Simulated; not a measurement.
Results of PBE+SOC (plane waves, PAW) for cubic perovskite BaZrO3.

The input as run:

Input:
```yaml
crystal:
  lattice:
    - [4.2551199569, 0.0, 0.0]
    - [0.0, 4.2551199569, 0.0]
    - [0.0, 0.0, 4.2551199569]
  atoms:
    - { symbol: Ba, position: [0.0, 0.0, 0.0] }
    - { symbol: Zr, position: [0.5, 0.5, 0.5] }
    - { symbol: O, position: [0.5, 0.0, 0.5] }
    - { symbol: O, position: [0.0, 0.5, 0.5] }
    - { symbol: O, position: [0.5, 0.5, 0.0] }
basis:
  ecutwfc: 520
  ecutrho_ratio: 4
  xc_grid: 2
kpoints:
  mp_grid: { grid: [8, 8, 8] }
hamiltonian:
  xc: pbe
  dispersion: none
  pseudopotentials: { kind: paw }
scf:
  occupations: { method: fermi_dirac, width: 0.01 }
  convergence: { dr2_threshold: 0.0000000005 }
output:
  forces: true
  stress: true
  eigenvalues: true
magnetization:
  noncollinear: true
  spin_orbit: true
```

How many irreducible k-points, plane waves at Γ does the program set up, and what pressure does the run end with?

35 irreducible k-points, 2103 plane waves at Γ; P = -2.83 GPa, so the cell is stretched and would shrink at this level.

From the output:

```
Crystal: 5 atoms, lattice volume = 77.043 Å³
Basis set: ecut = 520 eV, 2103 PW (Γ), exchange–correlation on 64×64×64 points (8 copies of the dense FFT grid, shifted against one another)
Bands: 50, of which v1, the nominal top of the filled ones, is band 40 counted from 1 (39 counted from 0)
Symmetry: 48 space group operations + 48 with time reversal
k-points: 35 of 512
Initial density: superposition of atomic densities (chi_scale 0.1, normalization cell, long waves kept (reshape's long-wave potential 0.00 eV rms))
Functional: x = pbe(κ = 0.804, μ = 0.2195149727645171), c = pbe(β = 0.06672455060314922)
spin=Noncollinear: Resta preconditioning applied to the charge; magnetization (m_x, m_y, m_z) channels mix plain (no charge-response kernel on spin).
SCF 1 converged in 9 iterations: F = -11850.316587 eV  dr2 = 7.80e-11
SCF converged after 9 iterations
Free energy (F): -11850.316587 eV
Internal energy: -11850.316587 eV  (E = F + TS)
E sigma→0 (E₀):  -11850.316587 eV
Fermi energy:    10.807209 eV
--- Forces (eV/Å), atoms counted from 1 ---
  atom   1  Ba    -0.00000000     0.00000000     0.00000000
  atom   2  Zr     0.00000000    -0.00000000     0.00000000
  atom   3  O      0.00000000    -0.00000000    -0.00000000
  atom   4  O      0.00000000    -0.00000000    -0.00000000
  atom   5  O      0.00000000     0.00000000    -0.00000000
--- Stress (GPa, compression-positive) ---
       -2.833749       0.000000       0.000000
        0.000000      -2.833749       0.000000
        0.000000       0.000000      -2.833749
  P = ⅓ Tr σ = -2.8337 GPa (-28.337 kbar)
```

The cell is one volume of an energy–volume scan, off the minimum.

Note: this is a single point with the cell and atoms held in the ideal cubic structure, so a distorted structure could lie lower; none was tried here.

Computing time: roughly 50 core-seconds.

The program is a first-principles code.
